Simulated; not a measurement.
Start of a relaxation of (Hf,W)N alloy cell HfW7N8 (rock salt start), prepared with a machine-learned potential:

```
CELL_PARAMETERS angstrom
      0.00000     4.38621     4.38621
      4.38621     0.00000     4.38621
      4.38621     4.38621     0.00000
ATOMIC_POSITIONS crystal
  W  0.00000 0.00000 0.00000
  Hf 0.00000 0.00000 0.50000
  W  0.00000 0.50000 0.00000
  W  0.00000 0.50000 0.50000
  W  0.50000 0.00000 0.00000
  W  0.50000 0.00000 0.50000
  W  0.50000 0.50000 0.00000
  W  0.50000 0.50000 0.50000
  N  0.25787 0.25787 0.24213
  N  0.25000 0.25000 0.75000
  N  0.25787 0.74213 0.24213
  N  0.25787 0.74213 0.75787
  N  0.74213 0.25787 0.24213
  N  0.74213 0.25787 0.75787
  N  0.75000 0.75000 0.25000
  N  0.74213 0.74213 0.75787
```

Calculation: PBE (plane waves to 420 eV, PAW). Spin–orbit coupling is left out. Its k-point mesh 5×5×5, Fermi–Dirac width 0.05 eV.

Held fixed: nothing of the cell; free forces relaxed under 0.03 eV/Å.

Problem. What does it relax into, and how much energy is released?

Solution. The energy falls by 0.054 eV, and the end has space group Fm-3m, which the start had and the run cannot lower.

```
CELL_PARAMETERS angstrom
      0.00000     4.37446     4.37446
      4.37446     0.00000     4.37446
      4.37446     4.37446     0.00000
ATOMIC_POSITIONS crystal
  W  0.00000 0.00000 0.00000
  Hf 0.00000 0.00000 0.50000
  W  0.00000 0.50000 0.00000
  W  0.00000 0.50000 0.50000
  W  0.50000 0.00000 0.00000
  W  0.50000 0.00000 0.50000
  W  0.50000 0.50000 0.00000
  W  0.50000 0.50000 0.50000
  N  0.25396 0.25396 0.24604
  N  0.25000 0.25000 0.75000
  N  0.25396 0.74604 0.24604
  N  0.25396 0.74604 0.75396
  N  0.74604 0.25396 0.24604
  N  0.74604 0.25396 0.75396
  N  0.75000 0.75000 0.25000
  N  0.74604 0.74604 0.75396
```
